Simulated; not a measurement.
TiB2, response to strain

Consider TiB$_{2}$ (space group P6/mmm, No. 191; a = 3.0173 Å, c = 3.1849 Å). Axes: x lies along a and z along c of the hexagonal cell.

Strains are applied to the cell and any free atomic positions relax; under biaxial strain the out-of-plane vector relaxes too; under stress the whole cell relaxes.

All numbers come from plane-wave PAW DFT at the PBEsol level (unnamed code 420 eV), no SOC, earlier PAW set.

Notes on the quantities. pressure: mean of the normal stresses, compression positive.

```tsv
change	shortest interatomic distance	pressure	space group
base	3.292 bohr	0.0 GPa	P6/mmm (No. 191)
biaxial strain −4.37 %, plane normal [001], relaxed out of plane	3.148 bohr	24.0 GPa	P6/mmm (No. 191)
biaxial strain −0.51 %, plane normal [001], relaxed out of plane	3.275 bohr	2.4 GPa	P6/mmm (No. 191)
biaxial strain +0.22 %, plane normal [001], relaxed out of plane	3.299 bohr	-1.0 GPa	P6/mmm (No. 191)
biaxial strain +2.84 %, plane normal [001], relaxed out of plane	?	?	P6/mmm (No. 191)
biaxial strain +4.37 %, plane normal [001], relaxed out of plane	3.436 bohr	-17.3 GPa	P6/mmm (No. 191)
isotropic strain +4.99 %	3.456 bohr	-29.6 GPa	P6/mmm (No. 191)
tensor shear ε_xy = +1.58 %	3.259 bohr	0.2 GPa	P2/m (No. 10)
uniaxial stress, 2 GPa compression along z	3.294 bohr	–	P6/mmm (No. 191)
uniaxial stress, 0.5 GPa tension along x	3.292 bohr	–	Cmmm (No. 65)
```

### Question
Some entries are withheld; estimate them.

### Answer

- biaxial strain +2.84 %, plane normal [001], relaxed out of plane, shortest interatomic distance: 3.385 bohr
- biaxial strain +2.84 %, plane normal [001], relaxed out of plane, pressure: -11.8 GPa

A case with no gap was solved on a k-mesh chosen for an insulator, which is coarse for it. Without a gap, meshes like the base's 13×13×10 leave anisotropic stresses uncertain by several tenths of a GPa, and small strain energies with them. Beyond what the load breaks, stability against distortions was not tested. The final runs are not spin-polarised.
